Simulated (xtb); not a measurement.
xtb 6.7.1, GFN2-xTB: B(H)3(SMe2) anion (B.CSC), charge -1, multiplicity 2, 13 atoms. The geometry is a generated start, not checked to be a minimum at this level.

- method: GFN2-xTB
- --acc: 1 (default)
- --etemp (K): 300 (default)
- detailed input (--input): none: ANC optimiser, Lindh (1995) Hessian, microcycle=20, maxdispl=1.0, hlow=0.01 (default)
- basis functions: 31
- valence electrons: 27

```xyz
13

B      1.3564     0.3435     1.0267
H      1.9999    -0.6062     1.3268
H      1.6779     0.8506    -0.0001
H      1.1814     1.1020     1.9191
C     -0.1166    -1.3925    -0.8144
S     -0.4359    -0.4045     0.6782
C     -1.2630     1.0123    -0.1123
H      0.4622    -0.8042    -1.5208
H     -1.0599    -1.7107    -1.2483
H      0.4595    -2.2585    -0.5025
H     -0.6159     1.4270    -0.8793
H     -1.4360     1.7540     0.6610
H     -2.2101     0.6874    -0.5341
```

Charge -1 and multiplicity 2 are set for this test and not shown to be the ground state. GFN-xTB has no spin term: --uhf 1 sets the occupations alone.

The structure is relaxed from this start with --opt LEVEL for the levels crude, sloppy, loose, lax, normal, tight, vtight, extreme, once each. Up to the end of the extreme run atoms move by at most 0.59 Å along an axis.

### Question
Which level is enough to come within 5 meV of the tightest end point?

### Answer
lax: 26 cycles against 74, ending 2.2 meV above.

```
level    cycles  energy above the extreme run (meV)  gradient norm (eV/Å)
-------  ------  ----------------------------------  --------------------
crude         5                                 350                  0.22
sloppy        6                                 350                  0.16
loose         6                                 350                  0.16
lax          26                                 2.2                  0.11
normal       32                                0.54                 0.041
tight        33                                0.51                 0.026
vtight       65                               0.016                0.0012
extreme      74                                   —               0.00096
```
